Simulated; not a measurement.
Worked example: self-consistent single point of a (100) slab of PbO2 (cut from a parent of space group no. 136; 12 atoms in the cell) in the unnamed code.

Method of the run: PBE, PAW files (plane waves; the unnamed code).

The change in words: vacuum of 4 angstrom (first run: 10 Å). Reference geometry:
```
CELL_PARAMETERS angstrom
      3.44616     0.00000     0.00000
      0.00000     5.04941     0.00000
      0.00000     0.00000    19.02810
ATOMIC_POSITIONS crystal
  Pb 0.00000 0.00000 0.47472
  Pb 0.50000 0.50000 0.34347
  Pb 0.00000 0.00000 0.73723
  Pb 0.50000 0.50000 0.60598
  O  0.00000 0.30743 0.29292
  O  0.00000 0.69257 0.39402
  O  0.50000 0.80743 0.26277
  O  0.50000 0.19257 0.42417
  O  0.00000 0.30743 0.55543
  O  0.00000 0.69257 0.65652
  O  0.50000 0.80743 0.52528
  O  0.50000 0.19257 0.68668
```

Reference input (self-consistent single point, DFT, PBE, plane waves, PAW files): basis.ecutwfc = 420 eV; kpoints.mp_grid.grid = 7 5 1; hamiltonian.xc = pbe; hamiltonian.pseudopotentials = {kind: paw} (the program's default PAW files); scf.occupations.method = gaussian; scf.occupations.width = 0.05 eV. This run's input differs from it in these lines:

Unnamed-code input:
```diff
@@ -5,16 +5,16 @@
     - [0.00000000, 5.04940500, 0.00000000]
-    - [0.00000000, 0.00000000, 19.02810000]
+    - [0.00000000, 0.00000000, 13.02811000]
   atoms:
-    - { symbol: Pb, position: [0.00000000, 0.00000000, 0.47472400] }
-    - { symbol: Pb, position: [0.50000000, 0.50000000, 0.34347100] }
-    - { symbol: Pb, position: [0.00000000, 0.00000000, 0.73723100] }
-    - { symbol: Pb, position: [0.50000000, 0.50000000, 0.60597700] }
-    - { symbol: O, position: [0.00000000, 0.30743000, 0.29291900] }
-    - { symbol: O, position: [0.00000000, 0.69257000, 0.39402300] }
-    - { symbol: O, position: [0.50000000, 0.80743000, 0.26276900] }
-    - { symbol: O, position: [0.50000000, 0.19257000, 0.42417300] }
-    - { symbol: O, position: [0.00000000, 0.30743000, 0.55542600] }
-    - { symbol: O, position: [0.00000000, 0.69257000, 0.65652400] }
-    - { symbol: O, position: [0.50000000, 0.80743000, 0.52527600] }
-    - { symbol: O, position: [0.50000000, 0.19257000, 0.68667900] }
+    - { symbol: Pb, position: [0.00000000, 0.00000000, 0.46308300] }
+    - { symbol: Pb, position: [0.50000000, 0.50000000, 0.27138300] }
+    - { symbol: Pb, position: [0.00000000, 0.00000000, 0.84648600] }
+    - { symbol: Pb, position: [0.50000000, 0.50000000, 0.65478400] }
+    - { symbol: O, position: [0.00000000, 0.30743000, 0.19755000] }
+    - { symbol: O, position: [0.00000000, 0.69257000, 0.34521600] }
+    - { symbol: O, position: [0.50000000, 0.80743000, 0.15351400] }
+    - { symbol: O, position: [0.50000000, 0.19257000, 0.38925100] }
+    - { symbol: O, position: [0.00000000, 0.30743000, 0.58095200] }
+    - { symbol: O, position: [0.00000000, 0.69257000, 0.72861000] }
+    - { symbol: O, position: [0.50000000, 0.80743000, 0.53691700] }
+    - { symbol: O, position: [0.50000000, 0.19257000, 0.77265200] }
 basis:
```

Output, abridged:

```
SCF iter   1: F=—  HF=-52164.257152 eV  |F-HF|=—  |Δ(HF+E_count)|=         —  Δρ=1.05e-1  dr2=4.73e1  ethr=3.10e-3  ⟨swp⟩=7.3  Hψ=3561  notcnv=0  defer=16
all-band conjugate gradients solve this SCF's bands
preconditioner: auto → LDOS
SCF iter   2: F=—  HF=-52167.306968 eV  |F-HF|=—  |Δ(HF+E_count)|=    3.05e0  Δρ=1.39e-1  dr2=9.36e1  ethr=3.10e-3  ⟨swp⟩=4.0  Hψ=1821  notcnv=0  defer=62
   [... lines left out ...]
SCF iter  18: F=—  HF=-52160.474829 eV  |F-HF|=—  |Δ(HF+E_count)|=   2.35e-7  Δρ=3.37e-5  dr2=3.78e-6  ethr=9.95e-9  ⟨swp⟩=1.4  Hψ=710  notcnv=0  defer=62
SCF iter  19: F=—  HF=-52160.474829 eV  |F-HF|=—  |Δ(HF+E_count)|=   2.80e-8  Δρ=1.69e-5  dr2=1.10e-6  ethr=3.63e-9  ⟨swp⟩=1.4  Hψ=715  notcnv=0  defer=62
SCF iter  20: F=—  HF=-52160.474829 eV  |F-HF|=—  |Δ(HF+E_count)|=   3.70e-8  Δρ=1.16e-5  dr2=3.20e-7  ethr=1.05e-9  ⟨swp⟩=1.4  Hψ=724  notcnv=0  defer=62
SCF iter  21: F=-52160.474829 eV  HF=-52160.474829 eV  |F-HF|=4.64e-8  |Δ(HF+E_count)|=   2.40e-8  Δρ=4.71e-6  dr2=5.77e-8  ethr=9.62e-11  ⟨swp⟩=15.1  Hψ=4484  notcnv=0
SCF 1 converged in 21 iterations: F = -52160.474829 eV  dr2 = 5.77e-8
Free energy (F): -52160.474829 eV
Internal energy: -52160.453521 eV  (E = F + TS)
E sigma→0 (E₀):  -52160.464175 eV
Entropy (-TS):   -0.021309 eV (-1.776 meV/atom)
Fermi energy:    4.317558 eV
--- Forces (eV/Å), atoms counted from 1 ---
  atom   1  Pb     0.00000000    -0.07269132    -0.16909309
  atom   2  Pb     0.00000000     0.06398264    -0.77230079
  atom   3  Pb     0.00000000     0.15632321     0.57827418
  atom   4  Pb     0.00000000    -0.09098319    -0.39054183
  atom   5  O      0.00000000    -0.03641229    -0.23408980
  atom   6  O      0.00000000     0.21233597     0.45985320
  atom   7  O      0.00000000    -0.09238742     0.05981658
  atom   8  O      0.00000000    -0.03320432     0.09749032
   [... lines left out ...]
  atom  12  O      0.00000000     0.27518840     0.12031844
--- Stress (GPa, compression-positive) ---
        2.468858      -0.000000      -0.000000
       -0.000000       1.082903       0.546609
       -0.000000       0.546610       1.575110
  P = ⅓ Tr σ = 1.7090 GPa (17.090 kbar)
  The stress holds the Pulay correction. Without it, at fixed plane waves, as pw.x and ABINIT print it: P = 1.4401 GPa
```

The run converged in 21 iterations. Against the reference run the free energy drops by 23.0 meV/atom and the largest force goes from 0.869 to 0.775 eV/Å.

The starting cell comes from a database of computed structures (which also holds hypothetical and non-ambient phases and stackings), without a prior relaxation at this level. The slab is cut from that crystal, and its faces are unrelaxed. Its lattice was rescaled in the plane by a random factor within 2.5 % of one. Spin-orbit coupling is off. Spin polarisation is off, though cut faces can carry moments; the slab shows no gap. The two faces of this cut differ, and no dipole correction was used.
